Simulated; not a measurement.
A periodic cell of InP (zinc blende) whose third vector is tilted, so that it holds one planar fault; atoms relaxed along the normal.

```xyz
12
Lattice="4.2144 0.0000 0.0000 0.0000 4.2144 0.0000 0.3512 0.0000 17.8800" Properties=species:S:1:pos:R:3 pbc="T T T"
In     0.0000     0.0000    17.1447
P      0.0000     2.1072     0.7312
In     2.1072     2.1072     2.2327
P      2.1072     0.0000     3.7220
In     0.0000     0.0000     5.2138
P      0.0000     2.1072     6.7040
In     2.1072     2.1072     8.1954
P      2.1072     0.0000     9.6860
In     0.0000     0.0000    11.1773
P      0.0000     2.1072    12.6675
In     2.1072     2.1072    14.1568
P      2.1072     0.0000    15.6485
```

k-points: Γ-centred 6×6×2 mesh; occupations: Fermi-Dirac, 0.050 eV; spin polarisation not allowed. Scalar-relativistic, no spin-orbit coupling.

**Question.** By how much is the crystal slipped, and what fault energy does PBE give against the unslipped cell?

**Answer.** On the {100} plane the upper crystal moved by 1/12 of 1/2<110>, a shift of (0.35, 0.00) Å; the fault energy is 66 mJ/m² at the held height of the stack.
